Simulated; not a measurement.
A 48-atom cell of Ti on the Mo site in monolayer 1H MoS2, charge 0, off equilibrium (a step of a relaxation). Method: PBE, PAW (plane waves to 420 eV). 3×3×1 Γ-centred k-points, no spin polarisation. The relaxation began from host sites, with small random moves.

```
48
Lattice="12.739 0.000 0.000 -6.369 11.032 0.000 0.000 0.000 20.000" Properties=species:S:1:pos:R:3 pbc="T T T"
Ti     0.021     1.893     9.986
S      1.598     0.901    11.506
S      1.585     0.882     8.391
Mo    -1.598     4.589    10.059
S      0.038     3.723    11.570
S      0.042     3.639     8.417
Mo    -3.192     7.360    10.000
S     -1.599     6.435    11.557
S     -1.588     6.443     8.439
Mo    -4.835    10.128     9.993
S     -3.185     9.201    11.566
S     -3.180     9.190     8.444
Mo     3.131     1.849     9.975
S      4.779     0.913    11.568
S      4.773     0.926     8.433
Mo     1.551     4.625    10.033
S      3.209     3.626    11.582
S      3.168     3.734     8.428
Mo    -0.005     7.362     9.999
S      1.600     6.438    11.560
S      1.599     6.438     8.443
Mo    -1.586    10.118     9.997
S      0.001     9.188    11.570
S     -0.005     9.200     8.437
Mo     6.369     1.831     9.996
S      7.969     0.924    11.563
S      7.960     0.918     8.446
Mo     4.778     4.604    10.005
S      6.362     3.681    11.559
S      6.364     3.682     8.432
Mo     3.193     7.353    10.002
S      4.784     6.431    11.558
S      4.774     6.437     8.446
Mo     1.589    10.106    10.005
S      3.182     9.190    11.570
S      3.190     9.188     8.442
Mo     9.586     1.818    10.046
S     11.129     0.875    11.599
S     11.182     0.966     8.451
Mo     7.966     4.593    10.007
S      9.594     3.685    11.607
S      9.545     3.736     8.430
Mo     6.370     7.351    10.008
S      7.968     6.430    11.565
S      7.961     6.430     8.430
Mo     4.772    10.053    10.007
S      6.374     9.171    11.507
S      6.400     9.233     8.471
```

Q: Which atoms (counted from 1) feel the largest forces, and how much energy is released by the end of this relaxation?

A: 
| atom | Fx | Fy | Fz | size (eV/Å) |
|---|---|---|---|---|
| Mo10 | 2.25 | -0.49 | -0.03 | 2.30 |
| Mo4 | 0.38 | 0.56 | -1.50 | 1.64 |
| Mo13 | 1.50 | -0.61 | -0.16 | 1.63 |
| Mo16 | 1.39 | -0.13 | -0.76 | 1.59 |
| Mo46 | -0.53 | 1.45 | -0.22 | 1.56 |
| S48 | -0.63 | -0.71 | -0.85 | 1.28 |
Relaxation lowers the energy by 0.69 eV.
